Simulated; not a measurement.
SiH2 on the (100) surface of silicon (p(2x2) alternately buckled dimers; a constructed slab, bottom: dihydride, held), one in a cell of 60 Å², energies for each. Energies are against SiH4(g) − H2(g), without zero-point or thermal terms; each row is named by its start (#2, #3: further inequivalent places of a kind).

Calculation: PBE (plane waves to 420 eV, PAW).

Set-up: 43 atoms, 10.6 Å thick at the start with caps and adatoms under the adsorbate (thin: gaps and levels are the slab's own); mesh 3x3x1; 0.01 eV smearing; dipole correction on; 20 atoms held, the rest relaxed; each run with such symmetry as its start has; no spin, no spin-orbit, no U, no dispersion correction.

A negative adsorption energy means that the adsorbate is more stable on the surface than in its reference. Starts that drift may end in the same place. The three runs that end at 0.79 eV kept a mirror plane, so they may be saddles rather than stable sites; the other four had no symmetry. Heights count from the host atoms within 0.3 Å of the top one.

```tsv
starting site	E_ads (eV)	height (Å)	nearest host atom (Å)	bonded to	change of the vacuum step (eV)	lateral drift (Å)
top Si (the adsorbate rearranged the host)	0.79	1.45	Si 2.26	Si	-0.60	0.9
top Si #2	0.79	1.43	Si 2.26	Si	-0.60	1.3
over Si at depth 1.5 Å	-0.61	1.39	Si 2.42	2 Si	-0.19	0.1
hollow Si-Si-Si-Si over Si at depth 3.0 Å	-0.61	1.40	Si 2.42	2 Si	-0.19	1.7
hollow Si-Si-Si over Si at depth 2.7 Å (the adsorbate broke or entered a bond of the host)	-0.25	1.34	Si 2.38	2 Si	-0.08	1.7
bridge Si-Si (span 3.9 Å)	-0.61	1.40	Si 2.42	2 Si	-0.19	0.7
bridge Si-Si (span 2.2 Å) (the adsorbate rearranged the host)	0.79	1.45	Si 2.26	Si	-0.60	2.0
```
